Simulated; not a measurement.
A stack in vacuum: HfS2 (√3×√3) on BP-ML (2×2), twisted by 30.0° (HfS2 octahedral (1T); BP-ML is planar boron phosphide; BP-ML a predicted or substrate-bound sheet, here free; layers strained to one cell).

Calculation: PBE+D3(BJ) (plane waves to 420 eV, PAW). Spin–orbit coupling is left out; PBE gaps are too small against experiment. Its k-point mesh 6×6×1, Fermi–Dirac width 0.01 eV. A dipole correction is on.

**Question.** Predict its spacing, binding, gap and band alignment.

**Answer.** 
| Quantity | Value |
|---|---|
| gap between facing atomic planes | 3.40 Å |
| step of the vacuum level across the stack (top less bottom) | +0.21 eV |
| in-plane strain of HfS2 against the same sheet relaxed alone | +2.3 % |
| interaction energy of the frozen layers | -17.8 meV/Å² |
| interaction energy without the D3 term at this geometry | +3.3 meV/Å² |
| PBE gap over the mesh and listed points off it | 0.33 eV |
| valence and conduction edges under the vacuum level of the lower face | 5.13 and 4.80 eV |
| valence and conduction offsets, upper less lower, from the shift of the potential inside the sheets | -1.15 and -0.55 eV |
| pair of offsets from the separate layers' vacuum levels | -1.39 and -0.80 eV |
| alignment | type II (staggered) |
